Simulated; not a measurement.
Base system: C in the diamond structure (space group Fd-3m, No. 227; a = 3.5716 Å). Axes: x, y, z lie along the cube axes.

Method: Kohn–Sham DFT with the PBE functional, run with PAW and 420 eV plane waves, without spin-orbit coupling, earlier PAW set.

Base values:

| Item | Value |
|---|---|
| Valley order | a point along ⟨100⟩, about 1.2 Å⁻¹ from Γ 4.13 eV |

It is then changed as follows: tensor shear ε_yz = +3.39 % (engineering shear γ = 0.0678), atoms relaxed at fixed cell.

Question: Estimate the effect on the valley order.

Answer: The valley order (the lowest conduction-band minima on the path, energy above the VBM, named in the base's zone) becomes X along [100] 3.36 eV; a point along [001], about 1.2 Å⁻¹ from Γ 4.03 eV; Γ 4.53 eV (base: a point along ⟨100⟩, about 1.2 Å⁻¹ from Γ 4.13 eV).

Question: Estimate the effect on the stress.

Answer: The stress (xx, yy, zz, yz, xz, xy; compression positive) amounts to (0.33, 3.12, 3.12, -37.94, 0.00, 0.00) GPa.

The levels and masses belong to the bands next to the band gap. The cells carry an imposed strain or load. No phonon test of stability was made.
